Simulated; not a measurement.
Cost and result by functional for the surface energy, mean of two unlike faces, of the (101) surface of NbAs in its 1x1 cell (cut with top plane As, bottom plane As), outermost plane spacing 0.56 Å at the top face in the ideal cut, wider at the bottom face, in the program (plane waves, PAW). Single points on the PBE structure, on one kind of machine; costs are rough ratios of the slab run's core time (references not counted) to the cheapest single point. r2SCAN's cost holds its higher cutoff (500 against 420 eV). Differences are taken against r2SCAN for comparison alone: no measured value is at hand, so the table doesn't rank accuracy.

Model: 16-atom slab, As8Nb8, 12.5 Å thick at the start, 11x6x1 mesh, Fermi-Dirac 0.1 eV, dipole correction, all atoms relaxed; held to the part of the start's symmetry that mesh and held atoms allow; no spin, no spin-orbit, no U. These notes are the PBE run's.

```csv
functional,relative cost,"surface energy, mean of two unlike faces, (J/m²)",less r2SCAN (J/m²)
PBEsol,1,2.37,0.14
LDA,1,2.50,0.27
RPBE,1,1.87,-0.36
r2SCAN,2,2.23,0.00
PBE (the relaxed run's value),–,2.07,-0.16
```

The values span 0.63 J/m², while the single points' costs differ by a factor of roughly 2. Differences are of unrounded values.

The program is a first-principles code.
